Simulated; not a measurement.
Start of a relaxation of (Ti,Al)(N,C) alloy cell AlTi7C4N4 (rock salt start), prepared with a machine-learned potential:

```yaml
crystal:
  lattice:
    - [0.00017, 4.28208, 4.28100]
    - [4.28272, 0.00000, 4.28117]
    - [4.28255, 4.28208, 0.00017]
  atoms:
    - { symbol: Ti, position: [0.99998, 0.00002, 0.99998] }
    - { symbol: Ti, position: [0.99781, 0.99732, 0.50077] }
    - { symbol: Ti, position: [0.99914, 0.50086, 0.99914] }
    - { symbol: Ti, position: [0.99817, 0.49939, 0.50043] }
    - { symbol: Ti, position: [0.50043, 0.00201, 0.99817] }
    - { symbol: Al, position: [0.49406, 0.00595, 0.49405] }
    - { symbol: Ti, position: [0.50077, 0.50411, 0.99781] }
    - { symbol: Ti, position: [0.49987, 0.50013, 0.49987] }
    - { symbol: N, position: [0.25608, 0.24392, 0.25608] }
    - { symbol: C, position: [0.25026, 0.24980, 0.75121] }
    - { symbol: C, position: [0.25008, 0.74992, 0.25008] }
    - { symbol: N, position: [0.25202, 0.75156, 0.74840] }
    - { symbol: N, position: [0.74840, 0.24802, 0.25202] }
    - { symbol: N, position: [0.75019, 0.24981, 0.75019] }
    - { symbol: C, position: [0.75121, 0.74873, 0.25026] }
    - { symbol: C, position: [0.75154, 0.74846, 0.75154] }
```

The numbers are results of PBE (plane waves to 420 eV, PAW), not measurements. No spin–orbit coupling; the runs are not spin-polarised. Its k-point mesh 6×6×6, Fermi–Dirac width 0.05 eV.

Held fixed: nothing of the cell; free forces relaxed under 0.03 eV/Å.

What does it relax into, and how much energy is released?

The energy falls by 0.036 eV, and the end has space group C2, which the start had and the run cannot lower.

```yaml
crystal:
  lattice:
    - [0.00207, 4.27682, 4.27494]
    - [4.28163, 0.00000, 4.27702]
    - [4.27955, 4.27682, 0.00208]
  atoms:
    - { symbol: Ti, position: [0.00026, 0.99974, 0.00026] }
    - { symbol: Ti, position: [0.00023, 0.99646, 0.50016] }
    - { symbol: Ti, position: [0.99930, 0.50070, 0.99930] }
    - { symbol: Ti, position: [0.99877, 0.50017, 0.50136] }
    - { symbol: Ti, position: [0.50136, 0.99970, 0.99877] }
    - { symbol: Al, position: [0.50018, 0.99982, 0.50018] }
    - { symbol: Ti, position: [0.50016, 0.50315, 0.00023] }
    - { symbol: Ti, position: [0.49902, 0.50098, 0.49902] }
    - { symbol: N, position: [0.25421, 0.24579, 0.25421] }
    - { symbol: C, position: [0.25118, 0.24886, 0.74752] }
    - { symbol: C, position: [0.24975, 0.75025, 0.24975] }
    - { symbol: N, position: [0.25143, 0.75299, 0.74700] }
    - { symbol: N, position: [0.74700, 0.24859, 0.25143] }
    - { symbol: N, position: [0.74983, 0.25017, 0.74983] }
    - { symbol: C, position: [0.74752, 0.75245, 0.25118] }
    - { symbol: C, position: [0.74981, 0.75019, 0.74981] }
```
